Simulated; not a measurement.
A structure of CaTiO3/NaNbO3 cubic perovskite (001) superlattice Ca5Na3Nb4Ti4O24 on CaTiO3, with like interfaces (CaTiO3 and NaNbO3 held in this type, which need not be the stable form; untilted and non-polar, as the cell's symmetry holds it, where a distortion can lie lower) off equilibrium:

```
CELL_PARAMETERS angstrom
      3.88221     0.00000     0.00000
      0.00000     3.88221     0.00000
      0.00000     0.00000    31.77027
ATOMIC_POSITIONS crystal
  Ca 0.00000 0.00000 0.00000
  O  0.50000 0.50000 0.00000
  Ti 0.50000 0.50000 0.06110
  O  0.50000 0.00000 0.06110
  O  0.00000 0.50000 0.06110
  Ca 0.00000 0.00000 0.12220
  O  0.50000 0.50000 0.12220
  Ti 0.50000 0.50000 0.18329
  O  0.50000 0.00000 0.18329
  O  0.00000 0.50000 0.18329
  Ca 0.00000 0.00000 0.24439
  O  0.50000 0.50000 0.24439
  Ti 0.50000 0.50000 0.30549
  O  0.50000 0.00000 0.30549
  O  0.00000 0.50000 0.30549
  Ca 0.00000 0.00000 0.36659
  O  0.50000 0.50000 0.36659
  Ti 0.50000 0.50000 0.42769
  O  0.50000 0.00000 0.42769
  O  0.00000 0.50000 0.42769
  Ca 0.00000 0.00000 0.48879
  O  0.50000 0.50000 0.48879
  Nb 0.50000 0.50000 0.55149
  O  0.50000 0.00000 0.55149
  O  0.00000 0.50000 0.55149
  Na 0.00000 0.00000 0.61579
  O  0.50000 0.50000 0.61579
  Nb 0.50000 0.50000 0.68009
  O  0.50000 0.00000 0.68009
  O  0.00000 0.50000 0.68009
  Na 0.00000 0.00000 0.74439
  O  0.50000 0.50000 0.74439
  Nb 0.50000 0.50000 0.80870
  O  0.50000 0.00000 0.80870
  O  0.00000 0.50000 0.80870
  Na 0.00000 0.00000 0.87300
  O  0.50000 0.50000 0.87300
  Nb 0.50000 0.50000 0.93730
  O  0.50000 0.00000 0.93730
  O  0.00000 0.50000 0.93730
```

The numbers are results of PBE (plane waves to 420 eV, PAW), not measurements. No spin–orbit coupling; the runs are not spin-polarised. Its k-point mesh 10×10×1, Fermi–Dirac width 0.05 eV.

Problem. What forces act on the atoms (eV/Å, in the order given)?

Solution. 
```json
[
 {"atom": "Ca1", "Fx": "0.000", "Fy": "0.000", "Fz": "0.559"},
 {"atom": "O2", "Fx": "0.000", "Fy": "0.000", "Fz": "-0.572"},
 {"atom": "Ti3", "Fx": "0.000", "Fy": "0.000", "Fz": "1.071"},
 {"atom": "O4", "Fx": "0.000", "Fy": "0.000", "Fz": "-0.327"},
 {"atom": "O5", "Fx": "0.000", "Fy": "0.000", "Fz": "-0.327"},
 {"atom": "Ca6", "Fx": "0.000", "Fy": "0.000", "Fz": "0.178"},
 {"atom": "O7", "Fx": "0.000", "Fy": "0.000", "Fz": "-0.313"},
 {"atom": "Ti8", "Fx": "0.000", "Fy": "0.000", "Fz": "0.168"},
 {"atom": "O9", "Fx": "0.000", "Fy": "0.000", "Fz": "-0.055"},
 {"atom": "O10", "Fx": "0.000", "Fy": "0.000", "Fz": "-0.055"},
 {"atom": "Ca11", "Fx": "0.000", "Fy": "0.000", "Fz": "0.000"},
 {"atom": "O12", "Fx": "0.000", "Fy": "0.000", "Fz": "0.000"},
 {"atom": "Ti13", "Fx": "0.000", "Fy": "0.000", "Fz": "-0.168"},
 {"atom": "O14", "Fx": "0.000", "Fy": "0.000", "Fz": "0.055"},
 {"atom": "O15", "Fx": "0.000", "Fy": "0.000", "Fz": "0.055"},
 {"atom": "Ca16", "Fx": "0.000", "Fy": "0.000", "Fz": "-0.178"},
 {"atom": "O17", "Fx": "0.000", "Fy": "0.000", "Fz": "0.313"},
 {"atom": "Ti18", "Fx": "0.000", "Fy": "0.000", "Fz": "-1.071"},
 {"atom": "O19", "Fx": "0.000", "Fy": "0.000", "Fz": "0.327"},
 {"atom": "O20", "Fx": "0.000", "Fy": "0.000", "Fz": "0.327"},
 {"atom": "Ca21", "Fx": "0.000", "Fy": "0.000", "Fz": "-0.559"},
 {"atom": "O22", "Fx": "0.000", "Fy": "0.000", "Fz": "0.572"},
 {"atom": "Nb23", "Fx": "0.000", "Fy": "0.000", "Fz": "2.562"},
 {"atom": "O24", "Fx": "0.000", "Fy": "0.000", "Fz": "-0.746"},
 {"atom": "O25", "Fx": "0.000", "Fy": "0.000", "Fz": "-0.746"},
 {"atom": "Na26", "Fx": "0.000", "Fy": "0.000", "Fz": "0.276"},
 {"atom": "O27", "Fx": "0.000", "Fy": "0.000", "Fz": "-0.692"},
 {"atom": "Nb28", "Fx": "0.000", "Fy": "0.000", "Fz": "0.553"},
 {"atom": "O29", "Fx": "0.000", "Fy": "0.000", "Fz": "-0.115"},
 {"atom": "O30", "Fx": "0.000", "Fy": "0.000", "Fz": "-0.115"},
 {"atom": "Na31", "Fx": "0.000", "Fy": "0.000", "Fz": "0.000"},
 {"atom": "O32", "Fx": "0.000", "Fy": "0.000", "Fz": "0.000"},
 {"atom": "Nb33", "Fx": "0.000", "Fy": "0.000", "Fz": "-0.553"},
 {"atom": "O34", "Fx": "0.000", "Fy": "0.000", "Fz": "0.115"},
 {"atom": "O35", "Fx": "0.000", "Fy": "0.000", "Fz": "0.115"},
 {"atom": "Na36", "Fx": "0.000", "Fy": "0.000", "Fz": "-0.276"},
 {"atom": "O37", "Fx": "0.000", "Fy": "0.000", "Fz": "0.692"},
 {"atom": "Nb38", "Fx": "0.000", "Fy": "0.000", "Fz": "-2.562"},
 {"atom": "O39", "Fx": "0.000", "Fy": "0.000", "Fz": "0.746"},
 {"atom": "O40", "Fx": "0.000", "Fy": "0.000", "Fz": "0.746"}
]
```
